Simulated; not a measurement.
Take MgTe in the zinc blende structure (space group F-43m, No. 216) as the base.

```xyz
2
Lattice="0.0000 3.2544 3.2544 3.2544 0.0000 3.2544 3.2544 3.2544 0.0000" Properties=species:S:1:pos:R:3 pbc="T T T"
Mg     0.0000     0.0000     0.0000
Te     1.6272     1.6272     1.6272
```

The other end (x = 1) is MgSe in the zinc blende structure (space group F-43m, No. 216; a model cell, its experimental status unchecked): 26.93 Å³/atom, gap 2.54 eV; this end may not be an ambient phase.

Level of theory: PBE/PAW, no SOC, earlier PAW set.

Before the change:

| Property | Value |
|---|---|
| Valence-band top at Γ | 0.00, 0.00, 0.00 eV |

Perturbation: a fraction x = 0.25 of the Te sites is given to Se, ordered in a cell of 8 atoms (starting symmetry Cm) and fully relaxed.

Starting cell:

```yaml
crystal:
  lattice:
    - [0.00000, -3.19400, -3.19400]
    - [-3.19400, -3.19400, 6.38800]
    - [-6.38800, 3.19400, -3.19400]
  atoms:
    - { symbol: Mg, position: [0.00000, 0.00000, 0.00000] }
    - { symbol: Mg, position: [0.50000, 0.00000, 0.50000] }
    - { symbol: Mg, position: [0.75000, 0.50000, 0.25000] }
    - { symbol: Mg, position: [0.25000, 0.50000, 0.75000] }
    - { symbol: Se, position: [0.43750, 0.87500, 0.81250] }
    - { symbol: Te, position: [0.93750, 0.87500, 0.31250] }
    - { symbol: Te, position: [0.18750, 0.37500, 0.06250] }
    - { symbol: Te, position: [0.68750, 0.37500, 0.56250] }
```

Problem. Estimate the effect on the mixing energy.

Solution. The mixing energy comes out as +12 meV/atom (against an end that may be hypothetical).

Problem. Estimate the effect on the valence-band top at Γ.

Solution. The valence-band top at Γ (three highest levels, from the VBM) becomes 0.00, -0.03, -0.16 eV (base: 0.00, 0.00, 0.00 eV).

Each cell is one ordered arrangement of few atoms, which overstates ordering effects compared with a random alloy. With Te present, leaving out spin-orbit coupling can change the band edges. No phonon test of stability was made. This is not the structure that MgSe has at room temperature and ambient pressure.
